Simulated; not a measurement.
# SnSe, response to strain

Consider SnSe in the rock salt structure (space group Fm-3m, No. 225; a model cell).

```yaml
crystal:
  lattice:
    - [0.00000, 3.03044, 3.03044]
    - [3.03044, 0.00000, 3.03044]
    - [3.03044, 3.03044, 0.00000]
  atoms:
    - { symbol: Sn, position: [0.50000, 0.50000, 0.50000] }
    - { symbol: Se, position: [0.00000, 0.00000, 0.00000] }
```

Cartesian axes are those of the cell as printed.

Strains are applied to the cell and any free atomic positions relax; under biaxial strain the out-of-plane vector relaxes too.

Level of theory: PBE, PAW, 420 eV (no spin-orbit coupling).

Notes on the quantities. pressure: mean of the normal stresses, compression positive.

```tsv
change	pressure	space group	shortest interatomic distance
base	0.0 GPa	Fm-3m (No. 225)	3.030 Å
biaxial strain +2.13 %, plane normal [110], relaxed out of plane	-1.2 GPa	Immm (No. 71)	3.041 Å
biaxial strain +1.79 %, plane normal [111], relaxed out of plane	-0.8 GPa	R-3m (No. 166)	3.049 Å
uniaxial strain ε_xx = −1.19 %	0.6 GPa	I4/mmm (No. 139)	2.994 Å
uniaxial strain ε_xx = +0.76 %	-0.4 GPa	I4/mmm (No. 139)	3.030 Å
tensor shear ε_xz = −0.91 %	0.0 GPa	Immm (No. 71)	3.030 Å
tensor shear ε_yz = −1.16 %	0.0 GPa	Immm (No. 71)	3.030 Å
tensor shear ε_xz = −0.43 %	0.0 GPa	Immm (No. 71)	3.030 Å
```

A biaxial case was relaxed in a doubled cell and then solved in the primitive one. The mesh was chosen for an insulator and is coarse for the gapless case. No phonon test of stability was made. The base started in P3_121 and relaxed to Fm-3m at this level. The final runs are not spin-polarised.
